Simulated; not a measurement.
# Migration barriers: interstitial Ca in beta Ga2O3, charge state +2

System: interstitial Ca in beta Ga2O3 (charge state +2). Computed with PBE, PAW (plane waves to 420 eV).

Settings: 120 host sites, the relaxed PBE lattice, the Γ point alone, smearing 0.01 eV, spin-restricted, no image-charge correction. Energies are static. The charge state is imposed; whether it is stable for some Fermi level was not computed. Sites that were not tried may lie lower.

Barriers: single points on a 2×2×2 k-point mesh shifted by half a step at the bands' geometries.

```csv
Route,Start site over the lowest site run (eV),Hop (Å),Forward barrier (eV),Backward barrier (eV),Neighbours at the start,Neighbours at the saddle,Saddle order,"Forward, on the band's own sampling (eV)"
"a concerted move, in which Ca travels most",0.00,1.69,0.34,0.34,"2 Ga at 2.64; O at 2.06, 2 O at 2.18, 2 O at 2.48, O at 2.61 Å","2 Ga at 2.68; 2 O at 2.09, 2 O at 2.42, 2 O at 2.52 Å","not checked, on a symmetry element",0.34
```

Paths come from CI-NEB runs.  A band can be held on a symmetry element, so unchecked saddle points there may be too high. A further band (a concerted move, in which Ga travels most (a rearrangement that moves the defect's centre by under 1 Å), 1.50 Å) gave 0.23 eV forward on its own sampling, 0.65 eV above the lowest site run, but the program raised a warning about the band's end point, so it is not taken as a result.
